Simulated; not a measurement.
NH2 on the 1x1 (0001) surface of corundum (cut with top plane Al), one in a 1x1 cell, energies for each (20.0 Å²). Energies are against NH3(g) − ½ H2(g), without zero-point or thermal terms; each row is named by its start (#2, #3: further inequivalent places of a kind).

Host crystal: corundum, with a band gap (PBE, scalar-relativistic without spin-orbit coupling).

Method: PBE (plane waves to 420 eV, PAW).

Slab: 23 atoms, 6.7 Å thick at the start under the adsorbate (thin: gaps and levels are the slab's own); k 6x6x1, smearing 0.01 eV, dipole-corrected; 9 atoms held, the rest relaxed; each run with such symmetry as its start has; spin-polarised, no spin-orbit, no U, no dispersion correction.

A negative adsorption energy means that the adsorbate is more stable on the surface than in its reference. Starts that drift may end in the same place. Heights count from the host atoms within 0.3 Å of the top one. Moments of ungapped slabs depend on the mesh.

```json
[
 {"starting site": "top Al", "E_ads (eV)": "1.13", "height (Å)": "1.87", "nearest host atom (Å)": "Al 1.87", "bonded to": "Al", "change of the vacuum step (eV)": "-1.79", "lateral drift (Å)": "0.1", "moment (μB)": "1.0"},
 {"starting site": "top O", "E_ads (eV)": "(withheld)", "height (Å)": "0.70", "nearest host atom (Å)": "O 1.48", "bonded to": "Al + O", "change of the vacuum step (eV)": "0.38", "lateral drift (Å)": "0.2", "moment (μB)": "0.0"},
 {"starting site": "over Al at depth 1.0 Å", "E_ads (eV)": "1.10", "height (Å)": "1.83", "nearest host atom (Å)": "Al 1.88", "bonded to": "Al", "change of the vacuum step (eV)": "-1.49", "lateral drift (Å)": "2.5", "moment (μB)": "1.0"},
 {"starting site": "over Al at depth 1.2 Å", "E_ads (eV)": "1.10", "height (Å)": "1.83", "nearest host atom (Å)": "Al 1.88", "bonded to": "Al", "change of the vacuum step (eV)": "-1.49", "lateral drift (Å)": "2.5", "moment (μB)": "1.0"},
 {"starting site": "hollow Al-O-O-O over O at depth 2.3 Å", "E_ads (eV)": "1.10", "height (Å)": "1.83", "nearest host atom (Å)": "Al 1.88", "bonded to": "Al", "change of the vacuum step (eV)": "-1.49", "lateral drift (Å)": "1.4", "moment (μB)": "1.0"},
 {"starting site": "hollow Al-O-O-O over O at depth 2.3 Å #2", "E_ads (eV)": "1.10", "height (Å)": "1.83", "nearest host atom (Å)": "Al 1.88", "bonded to": "Al", "change of the vacuum step (eV)": "-1.49", "lateral drift (Å)": "1.4", "moment (μB)": "1.0"},
 {"starting site": "bridge O-O (span 2.6 Å)", "E_ads (eV)": "1.10", "height (Å)": "1.83", "nearest host atom (Å)": "Al 1.88", "bonded to": "Al", "change of the vacuum step (eV)": "-1.48", "lateral drift (Å)": "1.8", "moment (μB)": "1.0"}
]
```

Question: Complete the blanks.

Answer: 
- top O, E_ads (eV): 4.07
